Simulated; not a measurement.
Step 2 of the relaxation of H on the O site in polar orthorhombic ZrO2, charge +1: positions (Å) and forces (eV/Å). These are PBE, PAW (plane waves to 420 eV) values and carry that method's errors. 2×2×2 shifted k-points, no spin polarisation. The relaxation began from host sites, with small random moves.

```
96
Lattice="10.6476 0.0000 0.0000 0.0000 10.1959 0.0000 0.0000 0.0000 10.2564" Properties=species:S:1:pos:R:3:forces:R:3 pbc="T T T"
Zr     0.1034     1.4331     1.2039    0.2923   -0.8628    1.1124
Zr     2.5988     1.4168     3.9405   -0.8866   -0.8467   -0.2027
Zr     2.8096     3.7290     1.3304    0.1117   -0.0327    0.0801
Zr     5.1719     3.7468     3.8910    0.1101    0.2315   -0.0021
H      0.6963     0.3690     3.1311   -0.0219   -0.2879    0.0875
O      1.2044     2.7439     0.0376    0.0595    0.2293   -0.1036
O      1.4374     2.6190     2.6309    0.3161    0.2899   -0.2788
O      1.8946     0.3360     0.6349    0.2908    0.0828   -0.2971
O      3.3853     4.7567     3.1467   -0.1191   -0.1336    0.0052
O      3.8666     2.3812     0.0584   -0.0258   -0.0802    0.0843
O      4.1344     2.3709     2.6079    0.0008    0.0976    0.3492
O      4.5923     4.7580     0.5942    0.0496    0.0459    0.0070
Zr     0.1636     1.3321     6.4984    0.1755    0.1272   -0.4836
Zr     2.5160     1.3518     9.0420   -0.1558   -0.1070   -0.1707
Zr     2.8315     3.7614     6.4658   -0.2816    0.0726    0.3487
Zr     5.1612     3.7469     9.0241   -0.0953   -0.0736    0.0337
O      0.7319     0.3253     8.2791   -0.0585   -0.0848    0.1626
O      1.1915     2.7277     5.1790    0.4532   -0.0090    0.2252
O      1.4637     2.7154     7.7570    0.0371    0.0583   -0.0858
O      1.9018     0.3309     5.6501    0.3504   -0.1813    0.2004
O      3.3851     4.7636     8.2786    0.0075    0.0299   -0.0408
O      3.9077     2.4060     5.2109   -0.1520   -0.2196   -0.3257
O      4.1124     2.3652     7.7516    0.1376    0.0370    0.0119
O      4.6043     4.7712     5.7162    0.0439    0.0438   -0.0396
Zr     0.1723     6.4326     1.3223    0.0199    0.2798   -0.1445
Zr     2.4885     6.4371     3.8758    0.1368    0.4763    0.2295
Zr     2.8584     8.8353     1.3080   -0.7353    0.4099    0.4425
Zr     5.1688     8.8407     3.9014   -0.3856   -0.0648   -0.0796
O      0.7190     5.4238     3.1406    0.0647   -0.0636    0.0095
O      1.1985     7.8152     0.0538    0.1394   -0.1548   -0.0341
O      1.4307     7.8459     2.6199   -0.1257   -0.0595    0.1087
O      1.9445     5.4146     0.5778   -0.1078    0.0641    0.0877
O      3.3051     9.8586     3.1529    0.2684    0.3291    0.1152
O      3.8671     7.4692     0.0561    0.1388   -0.1582   -0.1761
O      4.1101     7.4891     2.6186    0.0807   -0.1732   -0.0601
O      4.6122     9.8639     0.5858   -0.0463    0.1242   -0.0296
Zr     0.1504     6.4497     6.4546    0.4040   -0.1231    0.3095
Zr     2.4964     6.4511     9.0174    0.0189    0.1020   -0.0241
Zr     2.8397     8.8287     6.4651   -0.4617    0.3199   -0.3385
Zr     5.1658     8.8347     9.0209   -0.0574   -0.0173    0.0330
O      0.7263     5.4317     8.2707   -0.0601    0.0060   -0.0355
O      1.2055     7.8300     5.2025   -0.2325   -0.2458   -0.1090
O      1.4618     7.8219     7.7379   -0.0977   -0.0731    0.1862
O      1.9356     5.4427     5.7136    0.0123   -0.1601   -0.0735
O      3.3828     9.8693     8.2740    0.0660   -0.0662    0.0812
O      3.8445     7.4669     5.1799    0.2300   -0.0411    0.0248
O      4.1097     7.4737     7.7482    0.1535   -0.0319   -0.0229
O      4.5826     9.8691     5.7099    0.1538    0.1952   -0.0358
Zr     5.4992     1.3641     1.3351    0.1452   -0.2402   -0.1861
Zr     7.8213     1.3929     3.9204    0.4312   -0.6062   -0.4161
Zr     8.1485     3.7492     1.3380   -0.0230   -0.0090   -0.0307
Zr    10.4986     3.7420     3.9246   -0.2727   -0.4592   -0.2854
O      6.0588     0.3098     3.1497    0.0307    0.2446   -0.0647
O      6.5347     2.7241     0.0568   -0.0506   -0.0024    0.0081
O      6.7740     2.7409     2.6233    0.0534   -0.0690    0.0842
O      7.2871     0.3294     0.5923   -0.1601    0.0723   -0.0354
O      8.7025     4.7682     3.1507    0.0438   -0.1998   -0.0327
O      9.1773     2.3727     0.0385    0.1210    0.0675   -0.0113
O      9.4664     2.3394     2.6131   -0.1781    0.4331    0.0602
O      9.9223     4.7551     0.5759    0.0064   -0.0301    0.0533
Zr     5.4949     1.3546     6.4618   -0.0103   -0.0493    0.1627
Zr     7.8055     1.3443     9.0066    0.0406   -0.0036    0.1194
Zr     8.1362     3.7534     6.4757    0.2081   -0.2216   -0.2445
Zr    10.4729     3.7628     9.0069    0.0980   -0.0144   -0.2712
O      6.0365     0.3294     8.2743    0.1080    0.0367   -0.0317
O      6.5420     2.7338     5.1882   -0.0684   -0.0040   -0.0674
O      6.7700     2.7286     7.7448   -0.0252   -0.0428    0.0468
O      7.2673     0.3334     5.7001   -0.0748   -0.1059    0.1768
O      8.7037     4.7708     8.2717    0.0009    0.0595    0.0533
O      9.1961     2.3599     5.1761   -0.1192    0.2413    0.2136
O      9.4308     2.3821     7.7511   -0.0088   -0.0356    0.0014
O      9.9217     4.7494     5.7144    0.0459    0.1973    0.0538
Zr     5.4858     6.4469     1.3319   -0.1539    0.0891   -0.0519
Zr     7.8095     6.4364     3.8881   -0.3214   -0.0937   -0.1362
Zr     8.1515     8.8282     1.3262    0.2269    0.3590    0.1627
Zr    10.4183     8.7154     3.9348    0.4704    1.0582   -0.4151
O      6.0323     5.4378     3.1505    0.0776   -0.0203    0.0580
O      6.5285     7.8231     0.0606    0.0129   -0.0205   -0.0402
O      6.7715     7.8252     2.6258    0.1972    0.0245   -0.0214
O      7.2669     5.4307     0.5887   -0.0507   -0.0484    0.0504
O      8.8351     9.8966     3.1537   -0.5103   -0.0454    0.0677
O      9.1917     7.4566     0.0566   -0.0057    0.0824   -0.0174
O      9.4232     7.4467     2.6048   -0.1440   -0.2507    0.2797
O      9.9443     9.8555     0.6013   -0.1734   -0.0838   -0.2215
Zr     5.4869     6.4553     6.4576   -0.1022    0.0123    0.0075
Zr     7.8148     6.4503     9.0281    0.0151    0.0983   -0.0490
Zr     8.1495     8.8355     6.4613   -0.1330    0.4018    0.2226
Zr    10.4862     8.8182     9.0241    0.1254    0.2607    0.1145
O      6.0459     5.4336     8.2812   -0.0223    0.0116   -0.0133
O      6.5265     7.8274     5.1809   -0.0172    0.0087    0.0658
O      6.7848     7.8282     7.7465   -0.0552   -0.0140    0.0530
O      7.2674     5.4401     5.7222   -0.0438    0.0157   -0.0649
O      8.7125     9.8651     8.2868   -0.0380   -0.0922   -0.1445
O      9.1700     7.4484     5.1944    0.3743    0.0890   -0.2881
O      9.4462     7.4651     7.7459   -0.1036    0.0088   -0.0409
O      9.9269     9.8647     5.7185   -0.1839   -0.4105   -0.0758
```

The cell's energy here lies 0.33 eV above the relaxed end, reached after 8 steps.
